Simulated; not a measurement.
Effect of 5 layers on AlN

Start from AlN in the zinc blende structure (space group F-43m, No. 216; a = 4.403 Å). Axes: x, y, z lie along the cube axes.

Modification: a free-standing slab of 5 layers (10 atoms, 2 a layer) is cut normal to [110], with 15 Å of vacuum and the in-plane cell held at bulk.

The values are results of PBE, scalar-relativistic without spin-orbit coupling, earlier PAW set, not measurements. Settings: 11×8×1 k-points, 0.05 eV Fermi–Dirac smearing, for the changed cell.

The layer's space group (with vacuum) comes out as Pmm2 (No. 25) and the band gap drops by 1.03 eV (3.31 eV → 2.28 eV). The gap character comes out as indirect, U → Γ and the smallest direct gap decreases by 1.30 eV, from 3.98 eV to 2.68 eV. The excess energy per area of both faces (slab less bulk energy over the cell's area: twice a surface energy) is 4.46 J/m² and the thickness between the outermost nuclei amounts to 6.20 Å. The change of the spacing d23 from its bulk value of 1.557 Å comes out as +1.8 %.

The excess energy carries the mismatch between the slab's and the bulk's meshes. No phonon test of stability was made. This is not the structure that AlN has at room temperature and ambient pressure. Labels are those of the standard path for the cell's own space group.
